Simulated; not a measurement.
Start from WSi$_{2}$ (space group I4/mmm, No. 139; a = 3.203 Å, c = 7.816 Å).

Perturbation: every W is replaced by Bi, then cell and atoms are relaxed.

Levels (PAW, earlier PAW set): PBEsol (420 eV, without spin-orbit coupling); r2SCAN (500 eV, scalar-relativistic without spin-orbit coupling).

The geometry is relaxed with PBEsol.

```
Item               Value
---------------  -------
PBEsol pressure  0.0 GPa
```

With r2SCAN at the same geometry, the pressure goes from zero to 2.0 GPa.

Single points use the geometry relaxed with PBEsol. Their cutoffs differ, which shifts pressures a little. Whether these cells are dynamically stable was not tested. As relaxed here, BiSi2 is a hypothetical phase, not in the database extracts checked. The final runs are not spin-polarised. An odd electron count without spin: BiSi2. BiSi2 changed shape or symmetry markedly on relaxing and may have left the parent's structure type.
